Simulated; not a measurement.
Start from PbF₂ in the fluorite structure (space group Fm-3m, No. 225; a = 5.899 Å). Axes: x, y, z lie along the cube axes.

All numbers come from an electronic-structure code, PBEsol, PAW, cutoff 420 eV, no SOC.

For the base:

The pressure is -0.01 GPa and the smallest direct gap is 4.46 eV.

It is then changed as follows: biaxial strain +3.00 %, plane normal [001], relaxed out of plane (Cartesian); in-plane vectors clamped, the third vector and the atoms free.

Q: Predict the new energy relative to the base.

A: The energy grows by 11 meV/atom.

Q: How does this affect the pressure?

A: The pressure (mean of the normal stresses, compression positive) decreases by 2.17 GPa (-0.01 GPa → -2.18 GPa).

Q: Predict the new smallest direct gap.

A: The smallest direct gap drops by 0.07 eV to 4.39 eV.

Q: Estimate the effect on the ratio −ε⊥/ε∥.

A: The ratio −ε⊥/ε∥ comes out as 0.98.

With Pb present, leaving out spin-orbit coupling can change the band edges. No phonon test of stability was made.
